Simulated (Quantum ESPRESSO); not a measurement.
# Quantum ESPRESSO run on PbTe (I4mm, 2 atoms in the cell): self-consistent single point

Computed with PBE, GBRV 1.5 ultrasoft (PBE) pseudopotentials (plane waves; Quantum ESPRESSO).

This input was run:

```fortran
&control
  calculation = 'scf',
  prefix = 'PbTe',
  outdir = './tmp/',
  pseudo_dir = './',
  tprnfor = .true.,
  tstress = .true.,
/
&system
  ibrav = 0,
  nat = 2,
  ntyp = 2,
  ecutwfc = 40,
  ecutrho = 200,
  occupations = 'smearing',
  smearing = 'fd',
  degauss = 0.0036749,
/
&electrons
  conv_thr = 1.0d-9,
  mixing_beta = 0.7,
/
ATOMIC_SPECIES
Te   127.6000  te_pbe_v1.uspp.F.UPF
Pb   207.2000  pb_pbe_v1.uspp.F.UPF
ATOMIC_POSITIONS bohr
Te    6.085503936    6.085503936    6.179987471
Pb    0.000000000    0.000000000    0.000000000
K_POINTS automatic
6 6 6  0 0 0
CELL_PARAMETERS angstrom
   0.000000000     3.220310000     3.220310000
   3.220310000     0.000000000     3.220310000
   3.220310000     3.220310000     0.000000000
```

The program printed (abridged):

```
     Message from routine setup:
     using ibrav=0 with symmetry is DISCOURAGED, use correct ibrav instead
     G-vector sticks info
     --------------------
     sticks:   dense  smooth     PW     G-vecs:    dense   smooth      PW
     Sum        1027     823    253                21595    15473    2637

     bravais-lattice index     =            0
     lattice parameter (alat)  =       8.6062  a.u.
     unit-cell volume          =     450.7333 (a.u.)^3
     number of atoms/cell      =            2
     number of atomic types    =            2
     number of electrons       =        20.00
     number of Kohn-Sham states=           14
     kinetic-energy cutoff     =      40.0000  Ry
     charge density cutoff     =     200.0000  Ry
     scf convergence threshold =      1.0E-09
     mixing beta               =       0.7000
     number of iterations used =            8  plain     mixing
     Exchange-correlation= SLA  PW   PBE  PBE
                           (   1   4   3   4   0   0   0)

     crystal axes: (cart. coord. in units of alat)
               a(1) = (   0.000000   0.707107   0.707107 )
               a(2) = (   0.707107   0.000000   0.707107 )
               a(3) = (   0.707107   0.707107   0.000000 )

     reciprocal axes: (cart. coord. in units 2 pi/alat)
               b(1) = ( -0.707107  0.707107  0.707107 )
               b(2) = (  0.707107 -0.707107  0.707107 )
               b(3) = (  0.707107  0.707107 -0.707107 )

     ./te_pbe_v1.uspp.F.UPF
     Pseudo is Ultrasoft + core correction, Zval =  6.0
     Using radial grid of  891 points,  5 beta functions with:
     Q(r) pseudized with  6 coefficients,  rinner =    1.800   1.800   1.800
                                                       1.800   1.800

     ./pb_pbe_v1.uspp.F.UPF
     Pseudo is Ultrasoft + core correction, Zval = 14.0
     Using radial grid of  899 points,  6 beta functions with:
     Q(r) pseudized with  6 coefficients,  rinner =    1.000   1.000   1.000
                                                       1.000   1.000

     atomic species   valence    mass     pseudopotential
     Te                6.00   127.60000     Te( 1.00)
     Pb               14.00   207.20000     Pb( 1.00)

      8 Sym. Ops. (no inversion) found

   Cartesian axes

     site n.     atom                  positions (alat units)
         1        Te     tau(   1) = (   0.7071068   0.7071068   0.7180853  )
         2        Pb     tau(   2) = (   0.0000000   0.0000000   0.0000000  )

     number of k points=    30  Fermi-Dirac smearing, width (Ry)=  0.0037
                       cart. coord. in units 2pi/alat
        k(    1) = (   0.0000000   0.0000000   0.0000000), wk =   0.0092593
        k(    2) = (   0.1178511   0.1178511  -0.1178511), wk =   0.0740741
        k(    3) = (   0.2357023   0.2357023  -0.2357023), wk =   0.0740741
   [... 27 lines left out ...]

     Dense  grid:    21595 G-vectors     FFT dimensions: (  40,  40,  40)

     Smooth grid:    15473 G-vectors     FFT dimensions: (  36,  36,  36)

     Initial potential from superposition of free atoms

     starting charge      19.9974, renormalised to      20.0000

     negative rho (up, down):  1.708E-02 0.000E+00

     Self-consistent Calculation

     iteration #  1     ecut=    40.00 Ry     beta= 0.70
     Davidson diagonalization with overlap
     ethr =  1.00E-02,  avg # of iterations =  4.0

     Threshold (ethr) on eigenvalues was too large:
     Diagonalizing with lowered threshold

     Davidson diagonalization with overlap
     ethr =  1.65E-04,  avg # of iterations =  2.9

     negative rho (up, down):  1.642E-02 0.000E+00

     total energy              =    -190.70263837 Ry
     estimated scf accuracy    <       0.03254103 Ry

     iteration #  2     ecut=    40.00 Ry     beta= 0.70
     Davidson diagonalization with overlap
     ethr =  1.63E-04,  avg # of iterations =  2.0

     negative rho (up, down):  1.676E-02 0.000E+00

     total energy              =    -190.71110886 Ry
     estimated scf accuracy    <       0.01375360 Ry

     iteration #  3     ecut=    40.00 Ry     beta= 0.70
     Davidson diagonalization with overlap
     ethr =  6.88E-05,  avg # of iterations =  2.0

     negative rho (up, down):  1.673E-02 0.000E+00

     total energy              =    -190.71431098 Ry
     estimated scf accuracy    <       0.00020080 Ry

   [... 5 blocks of this kind left out ...]

     iteration #  9     ecut=    40.00 Ry     beta= 0.70
     Davidson diagonalization with overlap
     ethr =  3.77E-11,  avg # of iterations =  1.0

     negative rho (up, down):  1.688E-02 0.000E+00

     total energy              =    -190.71437621 Ry
     estimated scf accuracy    <          4.2E-09 Ry

     iteration # 10     ecut=    40.00 Ry     beta= 0.70
     Davidson diagonalization with overlap
     ethr =  2.12E-11,  avg # of iterations =  2.3

     negative rho (up, down):  1.688E-02 0.000E+00

     End of self-consistent calculation

          k = 0.0000 0.0000 0.0000 (  1917 PWs)   bands (ev):

    -9.1305  -9.1304  -9.1213  -9.1209  -9.1209  -4.4909   2.0401   6.2332
     6.2394   6.2394  11.7753  11.7753  11.7956  13.3624

          k = 0.1179 0.1179-0.1179 (  1931 PWs)   bands (ev):

    -9.1335  -9.1335  -9.1203  -9.1170  -9.1168  -4.2513   1.2902   6.3030
     6.3083   6.6379  10.5428  10.7712  10.7877  13.2920

   [... 28 blocks of this kind left out ...]

     the Fermi energy is     7.9738 ev

!    total energy              =    -190.71437621 Ry
     estimated scf accuracy    <          9.6E-11 Ry
     smearing contrib. (-TS)   =      -0.00000210 Ry
     internal energy E=F+TS    =    -190.71437411 Ry

     The total energy is F=E-TS. E is the sum of the following terms:
     one-electron contribution =     -45.43447372 Ry
     hartree contribution      =      34.99994963 Ry
     xc contribution           =     -77.84969335 Ry
     ewald contribution        =    -102.43015667 Ry

     convergence has been achieved in  10 iterations

     negative rho (up, down):  1.688E-02 0.000E+00

     Forces acting on atoms (cartesian axes, Ry/au):

     atom    1 type  1   force =     0.00000000    0.00000000   -0.00108299
     atom    2 type  2   force =     0.00000000    0.00000000    0.00108299

     Total force =     0.001532     Total SCF correction =     0.000005

     negative rho (up, down):  1.688E-02 0.000E+00
          total   stress  (Ry/bohr**3)                   (kbar)     P=       25.08
   0.00016814   0.00000000   0.00000000           24.73        0.00        0.00
  -0.00000000   0.00016814   0.00000000           -0.00       24.73        0.00
   0.00000000   0.00000000   0.00017510            0.00        0.00       25.76

   JOB DONE.
```

The run converged in 10 iterations.

The starting cell has typed, rounded lattice constants, without a prior relaxation at this level. Its lattice was rescaled by up to half a per cent. One atom was moved a little off its site on purpose.
